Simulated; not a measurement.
Consider the energy of the reaction as written. Reaction: 2 S (Fddd) + Hf (hcp) → cell A. A negative value means that the right-hand side lies lower.

Cell A: a layer of HfS2 (CdI2 type, P-3m1), 3 atoms, hexagonal cell of 3.61 Å (11.3 Å²), symmetry P-3m1 within 0.02 Å, 2.9 Å thick under 16 Å of vacuum, in-plane vectors held at the crystal's; planes from bottom to top: S | Hf | S; all atoms within 0.5 Å of the crystal's sites, in a cell too small to show a reconstruction; spin state with PBE: run without spin, k-point mesh 9×9×1.
```
CELL_PARAMETERS angstrom
      3.60598     0.00000     0.00000
     -1.80299     3.12287     0.00000
      0.00000     0.00000    18.72471
ATOMIC_POSITIONS crystal
  S  0.66667 0.33333 0.42200
  Hf 0.00000 0.00000 0.50000
  S  0.33333 0.66667 0.57800
```

Reference: S (Fddd), 32 atoms in the cell, k-point mesh 4×4×4 on the run's own vectors. Conventional cell: a = 10.325 Å, b = 12.697 Å, c = 24.379 Å, α = 90.00°, β = 90.00°, γ = 90.00°.

Reference: Hf (hcp, P6₃/mmc), 2 atoms in the cell, k-point mesh 24×24×12 on the run's own vectors. Conventional cell: a = b = 3.1696 Å, c = 5.0229 Å, α = β = 90.00°, γ = 120.00°.

Plane-wave PAW calculations with the program, its PAW set soft_1, cutoff 420 eV. The structures are at rest with PBE+D3(BJ), within the held lattices; other levels are single points on them. HSE06 runs on coarser k-point meshes, mended by the PBE difference between the two meshes. Some cells are metallic or hold partly filled levels, where a hybrid on a coarse mesh is less sure. Neutral cells; Fermi-Dirac smearing of at most 0.10 eV in the solids, energies taken to zero width. The lattices are those relaxed with PBE+D3(BJ), so at other levels the solids can be strained, which adds to the spread. Larger cells are relaxed from a start prepared with the learned potential CHGNet, on a coarser mesh till forces fall under 0.03 eV/Å, which some starts already meet. A dispersion term (D3(BJ), or D4 for r2SCAN) was computed beside these levels and is taken off wherever the name lacks it. Space groups of crystals are read within 0.01 Å. Static lattices, no vibrational contributions. No structure search was made; lower ones may exist. Spin-orbit coupling is left out.

Q: What value does PBE+D3(BJ) give?

A: -4.55 eV, for 2 S (Fddd) + Hf (hcp) → cell A.

Q: What do the other levels give, and how wide is the spread?

A: 
```tsv
Level	value (eV)	less PBE+D3(BJ)
PBE	-4.79	-0.24
HSE06	-5.35	-0.80
```

The levels shown span 0.80 eV, from HSE06 (-5.35) to PBE+D3(BJ) (-4.55).
